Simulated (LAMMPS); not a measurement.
One boundary with several potentials: a symmetric tilt boundary about [001] in Al (fcc), boundary plane (520) of one grain on (5-20) of the other, Σ29.

Potentials compared:
- EAM-type AlCu.eam.alloy: classical force field (static), pair style eam/alloy, file AlCu.eam.alloy (LAMMPS); Cai and Ye, Phys Rev B, 54, 8398-8410 (1996)
- EAM-type AlFe_mm.eam.fs: classical force field (static), pair style eam/fs, file AlFe_mm.eam.fs (LAMMPS); Mendelev, Srolovitz, Ackland and Han, J Mater Res 20, 208-218 (2005)
- EAM-type Al_jnp.eam: classical force field (static), pair style eam, file Al_jnp.eam (LAMMPS); Jacobsen, Norskov and Puska, Phys Rev B, 35, 7423 (1987)
- EAM-type Al_mm.eam.fs: classical force field (static), pair style eam/fs, file Al_mm.eam.fs (LAMMPS)
- EAM-type NiAlH_jea.eam.alloy: classical force field (static), pair style eam/alloy, file NiAlH_jea.eam.alloy (LAMMPS); Moody and Baskes, Modell Sim Mater Sci Eng, 3, 289-307 (1995)

| potential | energy | excess volume | lattice constant |
|---|---|---|---|
| EAM-type AlCu.eam.alloy | 0.473 J/m² | 0.37 Å | 4.050 Å |
| EAM-type AlFe_mm.eam.fs | 0.554 J/m² | 0.46 Å | 4.033 Å |
| EAM-type Al_jnp.eam | 0.671 J/m² | 0.32 Å | 3.988 Å |
| EAM-type Al_mm.eam.fs | 0.550 J/m² | 0.44 Å | 4.045 Å |
| EAM-type NiAlH_jea.eam.alloy | 0.257 J/m² | 0.54 Å | 4.050 Å |

Caution: the potential EAM-type AlFe_mm.eam.fs is made for dilute Fe in Al.

Caution: the potential EAM-type NiAlH_jea.eam.alloy is made for Ni, Ni3Al and hydrogen in them.
